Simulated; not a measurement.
For TiO₂ (rutile, P4₂/mnm, No. 136; start mp-1041565, run in a doubled cell of 12 atoms, while a and c are those of the 6-atom conventional cell), PBEsol (PAW) gives:

```
Quantity                              Result
------------------------------  ------------
equilibrium lattice constant a       4.591 Å
lattice parameter c                  2.939 Å
cohesive energy                 7.32 eV/atom
```

### Question
What does PBE-D3(BJ) (plane waves, PAW) give for the same quantities?

### Answer

- lattice constant a: 4.608 Å (grows by 0.4 %)
- lattice parameter c: 2.954 Å (increases by 0.5 %)
- cohesive energy: 7.10 eV/atom (falls by 0.22 eV/atom)

Changes are worked out from the printed values. Cohesive energies are taken against spin-polarised free atoms, with Ti at 4 μB at both levels (the real Ti atom's ground state is a triplet, with 2 μB of spin).

Unless a cell is named, each level is at its own relaxed cell (PBEsol 10.33, PBE-D3(BJ) 10.46 Å³/atom).

Caveats: the relaxation could not lower the start's symmetry, so the cell can be a saddle point above a distorted one (PBEsol, PBE-D3(BJ)). The program's density-functional and Hartree–Fock values are scalar-relativistic unless marked +SOC, with PAW data made under PBE.

A start named mp-… is a Materials Project structure, which need not be a measured phase.
